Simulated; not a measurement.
Base system: Mg in the hcp (Mg type) structure (space group P6_3/mmc, No. 194; a = 3.175 Å, c = 5.163 Å; relaxed with 0.1 eV smearing). Axes: x lies along a and z along c of the hexagonal cell.

Structures relaxed with PBEsol, PAW, 420 eV (spin-orbit coupling left out).

Base:

Simulated powder pattern, Cu Kα, λ = 1.54184 Å (kinematic, ideal powder, no thermal factors, no anomalous dispersion; the 8 strongest lines at most, above 2 %, up to 2θ = 90°):

| 2θ (°) | I/Imax (%) | hkl |
|---|---|---|
| 32.56 | 24 | (100) |
| 34.75 | 27 | (002) |
| 37.04 | 100 | (101) |
| 48.36 | 15 | (102) |
| 58.10 | 17 | (110) |
| 63.80 | 19 | (103) |
| 69.51 | 19 | (112) |
| 70.94 | 13 | (201) |

The change: strain tensor (xx, yy, zz, yz, xz, xy) = (−0.39, −0.20, −0.94, +0.23, +0.79, +0.31) %; the atoms relax in the strained cell.

After the change:

Simulated powder pattern, Cu Kα, λ = 1.54184 Å (kinematic, ideal powder, no thermal factors, no anomalous dispersion; the 8 strongest lines at most, above 2 %, up to 2θ = 90°):

```tsv
2θ (°)	d (Å)	I/Imax (%)	hkl
32.59	2.747	24	(100)
32.63	2.744	24	(010)
35.10	2.557	78	(002)
36.89	2.436	51	(101)
37.12	2.422	100	(011)
37.25	2.414	49	(0 1 -1)
37.41	2.404	49	(1 0 -1)
37.49	2.399	49	(-1 1 1)
```

The indices refer to the base's conventional cell; one index is shown for lines that coincide. The space group is now P-1 (No. 2).

Whether these cells are dynamically stable was not tested.
